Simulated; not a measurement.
Consider this model of amorphous B₁₂Sb₁₂Se₃₆. The frame is taken from the quench, at a set temperature of 300 K (mean kinetic temperature of the stretch 349 K), run with the CHGNet potential and a short-range wall. The volume is set by the preparation, not predicted. It is a model cell: composition and starting density were chosen by hand, and all elements were melted together. Levels lie close to the Fermi energy in this frame, and no moments were tried. The stretch lasted under a few ps.

```
CELL_PARAMETERS angstrom
     11.65699     0.00000     0.00000
      0.00000    11.65699     0.00000
      0.00000     0.00000    11.65699
ATOMIC_POSITIONS crystal
  B  0.25414 0.76529 0.94851
  B  0.12766 0.61252 0.12613
  B  0.07342 0.56358 0.98503
  B  0.76172 0.83876 0.53282
  B  0.31080 0.06356 0.23628
  B  0.51440 0.45203 0.94729
  B  0.82460 0.39594 0.58689
  B  0.38855 0.69083 0.16537
  B  0.25899 0.91739 0.46668
  B  0.69211 0.00839 0.00824
  B  0.79839 0.07641 0.09512
  B  0.25493 0.99769 0.73781
  Sb 0.44975 0.31808 0.52716
  Sb 0.22366 0.15740 0.01183
  Sb 0.02020 0.03209 0.47676
  Sb 0.01805 0.94792 0.88041
  Sb 0.73308 0.08035 0.28565
  Sb 0.90514 0.39867 0.21091
  Sb 0.77456 0.06279 0.72140
  Sb 0.57510 0.51419 0.32164
  Sb 0.19432 0.34771 0.72818
  Sb 0.24760 0.62814 0.64259
  Sb 0.84077 0.42640 0.93066
  Sb 0.68842 0.55868 0.69758
  Se 0.51049 0.40111 0.10524
  Se 0.19886 0.29548 0.51735
  Se 0.39850 0.79633 0.03582
  Se 0.87878 0.84031 0.39901
  Se 0.11922 0.77624 0.05354
  Se 0.55278 0.25333 0.33059
  Se 0.97082 0.10163 0.05640
  Se 0.96600 0.43741 0.66208
  Se 0.75212 0.52879 0.11422
  Se 0.09856 0.10694 0.74189
  Se 0.70863 0.30493 0.67492
  Se 0.62542 0.75045 0.58744
  Se 0.28492 0.56185 0.18666
  Se 0.94394 0.62988 0.89762
  Se 0.91447 0.21369 0.39187
  Se 0.01050 0.59532 0.25758
  Se 0.39711 0.95640 0.37050
  Se 0.17627 0.76763 0.49296
  Se 0.70266 0.90813 0.86477
  Se 0.41070 0.33091 0.86946
  Se 0.42591 0.53553 0.51502
  Se 0.88848 0.84496 0.65187
  Se 0.05439 0.37942 0.98414
  Se 0.16760 0.97429 0.27342
  Se 0.37352 0.06444 0.83282
  Se 0.21812 0.58035 0.90434
  Se 0.75343 0.90880 0.12828
  Se 0.33260 0.02215 0.58108
  Se 0.52535 0.72060 0.26063
  Se 0.20971 0.83155 0.79041
  Se 0.67745 0.00643 0.52463
  Se 0.71303 0.17204 0.97743
  Se 0.22095 0.22268 0.22850
  Se 0.55189 0.59051 0.86745
  Se 0.78760 0.49833 0.46894
  Se 0.41546 0.06997 0.10126
```

Level of theory: PBE-D3(BJ), scalar-relativistic without spin-orbit coupling, PAW (unnamed code default set, large-core Se) (plane waves to 420 eV). Sampling: one k-point at (1/4, 1/4, 1/4); Fermi-Dirac width 0.05 eV; no spin polarisation. One k-point is coarse where levels lie close to the Fermi energy, as here: forces can move by some tenths of an eV/Å on a denser mesh.

### Question
What static pressure (without the ions' kinetic part) does the frame have on this sampling and cutoff?

### Answer
-4.2 kbar

### Question
Predict the force on each atom.

### Answer

```json
[
 {"atom": "B1", "Fx": "-0.35", "Fy": "-1.15", "Fz": "0.08"},
 {"atom": "B2", "Fx": "-0.83", "Fy": "0.14", "Fz": "-0.44"},
 {"atom": "B3", "Fx": "0.11", "Fy": "-0.77", "Fz": "1.00"},
 {"atom": "B4", "Fx": "0.04", "Fy": "1.38", "Fz": "-0.08"},
 {"atom": "B5", "Fx": "-0.06", "Fy": "0.19", "Fz": "0.99"},
 {"atom": "B6", "Fx": "-1.24", "Fy": "-0.86", "Fz": "-0.29"},
 {"atom": "B7", "Fx": "0.02", "Fy": "-1.64", "Fz": "1.06"},
 {"atom": "B8", "Fx": "0.30", "Fy": "-0.08", "Fz": "-0.31"},
 {"atom": "B9", "Fx": "0.23", "Fy": "-0.15", "Fz": "-0.36"},
 {"atom": "B10", "Fx": "-0.28", "Fy": "-1.09", "Fz": "-2.65"},
 {"atom": "B11", "Fx": "1.90", "Fy": "0.77", "Fz": "0.14"},
 {"atom": "B12", "Fx": "-0.41", "Fy": "0.41", "Fz": "0.31"},
 {"atom": "Sb13", "Fx": "-0.08", "Fy": "-1.27", "Fz": "0.54"},
 {"atom": "Sb14", "Fx": "0.98", "Fy": "0.34", "Fz": "-0.24"},
 {"atom": "Sb15", "Fx": "-0.22", "Fy": "-0.39", "Fz": "-0.22"},
 {"atom": "Sb16", "Fx": "-0.81", "Fy": "0.16", "Fz": "0.54"},
 {"atom": "Sb17", "Fx": "0.26", "Fy": "1.00", "Fz": "1.13"},
 {"atom": "Sb18", "Fx": "0.79", "Fy": "0.35", "Fz": "0.07"},
 {"atom": "Sb19", "Fx": "0.69", "Fy": "-0.30", "Fz": "-0.43"},
 {"atom": "Sb20", "Fx": "0.27", "Fy": "-0.89", "Fz": "-0.02"},
 {"atom": "Sb21", "Fx": "-0.32", "Fy": "0.24", "Fz": "0.14"},
 {"atom": "Sb22", "Fx": "0.06", "Fy": "-0.56", "Fz": "1.00"},
 {"atom": "Sb23", "Fx": "-0.16", "Fy": "0.44", "Fz": "-1.33"},
 {"atom": "Sb24", "Fx": "0.52", "Fy": "0.32", "Fz": "-0.38"},
 {"atom": "Se25", "Fx": "-0.01", "Fy": "0.09", "Fz": "-0.54"},
 {"atom": "Se26", "Fx": "0.56", "Fy": "-0.02", "Fz": "-0.38"},
 {"atom": "Se27", "Fx": "0.24", "Fy": "0.11", "Fz": "-0.47"},
 {"atom": "Se28", "Fx": "-0.25", "Fy": "0.25", "Fz": "-0.37"},
 {"atom": "Se29", "Fx": "-0.49", "Fy": "0.98", "Fz": "1.19"},
 {"atom": "Se30", "Fx": "-0.25", "Fy": "0.16", "Fz": "0.24"},
 {"atom": "Se31", "Fx": "-0.10", "Fy": "-0.34", "Fz": "0.28"},
 {"atom": "Se32", "Fx": "0.62", "Fy": "0.26", "Fz": "0.20"},
 {"atom": "Se33", "Fx": "-0.21", "Fy": "0.14", "Fz": "0.31"},
 {"atom": "Se34", "Fx": "0.21", "Fy": "-0.53", "Fz": "-0.30"},
 {"atom": "Se35", "Fx": "-0.71", "Fy": "0.22", "Fz": "-0.33"},
 {"atom": "Se36", "Fx": "-0.55", "Fy": "-0.10", "Fz": "-0.29"},
 {"atom": "Se37", "Fx": "-0.19", "Fy": "0.06", "Fz": "0.34"},
 {"atom": "Se38", "Fx": "-1.05", "Fy": "-0.12", "Fz": "0.28"},
 {"atom": "Se39", "Fx": "-0.28", "Fy": "-0.91", "Fz": "0.27"},
 {"atom": "Se40", "Fx": "0.30", "Fy": "-0.17", "Fz": "-0.22"},
 {"atom": "Se41", "Fx": "0.89", "Fy": "0.45", "Fz": "-1.20"},
 {"atom": "Se42", "Fx": "-0.35", "Fy": "0.74", "Fz": "-1.24"},
 {"atom": "Se43", "Fx": "-0.71", "Fy": "-0.07", "Fz": "0.94"},
 {"atom": "Se44", "Fx": "0.35", "Fy": "0.32", "Fz": "0.49"},
 {"atom": "Se45", "Fx": "0.53", "Fy": "0.28", "Fz": "-0.46"},
 {"atom": "Se46", "Fx": "0.82", "Fy": "0.69", "Fz": "0.70"},
 {"atom": "Se47", "Fx": "-0.08", "Fy": "0.41", "Fz": "0.98"},
 {"atom": "Se48", "Fx": "-1.28", "Fy": "-0.90", "Fz": "0.45"},
 {"atom": "Se49", "Fx": "0.42", "Fy": "0.10", "Fz": "0.28"},
 {"atom": "Se50", "Fx": "2.24", "Fy": "0.44", "Fz": "-1.46"},
 {"atom": "Se51", "Fx": "-0.39", "Fy": "-0.95", "Fz": "0.23"},
 {"atom": "Se52", "Fx": "-0.46", "Fy": "-0.26", "Fz": "0.36"},
 {"atom": "Se53", "Fx": "-0.18", "Fy": "0.64", "Fz": "-0.11"},
 {"atom": "Se54", "Fx": "0.19", "Fy": "0.04", "Fz": "-0.42"},
 {"atom": "Se55", "Fx": "-0.17", "Fy": "-0.52", "Fz": "0.56"},
 {"atom": "Se56", "Fx": "-0.99", "Fy": "0.30", "Fz": "0.42"},
 {"atom": "Se57", "Fx": "0.41", "Fy": "0.03", "Fz": "0.40"},
 {"atom": "Se58", "Fx": "-0.16", "Fy": "0.76", "Fz": "0.42"},
 {"atom": "Se59", "Fx": "-0.08", "Fy": "1.15", "Fz": "-1.67"},
 {"atom": "Se60", "Fx": "-0.24", "Fy": "-0.33", "Fz": "-0.12"}
]
```
(forces in eV/Å)
